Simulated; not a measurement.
## OH on the 1x1 (101) surface of tetragonal HfO2 (a metastable polymorph) (cut with top plane O), one in a 2x1 cell, started at the site 'over Hf at depth 1.0 Å'

Host crystal: tetragonal HfO2, with a band gap (PBE, scalar-relativistic without spin-orbit coupling).

Level of theory: HSE06, at the PBE geometry (plane waves to 420 eV, PAW).

Model: 38-atom slab, 7.6 Å thick at the start under the adsorbate (thin: gaps and levels are the slab's own), 2x3x1 mesh, Fermi-Dirac 0.01 eV, dipole correction, single point; no symmetry held, on the structure that PBE left; spin-polarised, ending with about 1.0 μB a cell; orders that need a larger cell were not tried, no spin-orbit, no U, no dispersion correction. The program's check for a lower electronic state was not made. At the end it is bonded to Hf. In PBE this state lies 0.04 eV over the lowest of the starts that converged ('over O at depth 1.5 Å', where the adsorbate broke or entered a bond of the host).

| Quantity | Value |
|---|---|
| energy of the end state, in which the adsorbate broke or entered a bond of the host, against H2O(g) − ½ H2(g) at the same level | 1.45 eV |
| change of the step from the bottom to the top vacuum level, against the clean slab | -0.005 eV |
| height of the binding atom over the mean of the top host atoms | 1.19 Å |
| magnetic moment of the cell | 1.00 μB |
| note | in the relaxation the adsorbate left its starting site by 0.5 Å |

A negative adsorption energy means that the adsorbate is more stable on the surface than in its reference.
